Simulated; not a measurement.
Seebeck coefficient (μV/K, mean over directions) of p-type BeS (F-43m) against carrier density, PBEsol, rigid bands. Computed gap 2.91 eV; densities at which minority carriers matter at this gap, or further valleys turn the trend, are left out. Conductivity mass 0.66 mₑ (harmonic mean over directions), N_v = 8.7e19 cm⁻³ at 300 K.

| hole density | 300 K | 500 K |
|---|---|---|
| 1e16 cm⁻³ | [?] | 1056 |
| 1e17 cm⁻³ | 793 | 858 |
| 1e18 cm⁻³ | 595 | 659 |
| 3e18 cm⁻³ | 500 | 565 |
| 1e19 cm⁻³ | [?] | 461 |
| 3e19 cm⁻³ | 304 | 368 |
| 1e20 cm⁻³ | 206 | [?] |
| 3e20 cm⁻³ | 127 | 180 |
| 1e21 cm⁻³ | 63 | 100 |

Task: What belongs in the gaps?

Result: 
- 1e16 cm⁻³, 300 K: 991
- 1e19 cm⁻³, 300 K: 397
- 1e20 cm⁻³, 500 K: 267

Rigid bands with a gap fixed in temperature, one relaxation time for all states, no polarons or phonon drag, and whether or not such doping can be reached. Spin-orbit coupling is left out; where it splits the top of the valence band, N_v and the p-type Seebeck coefficient come out somewhat high without it.
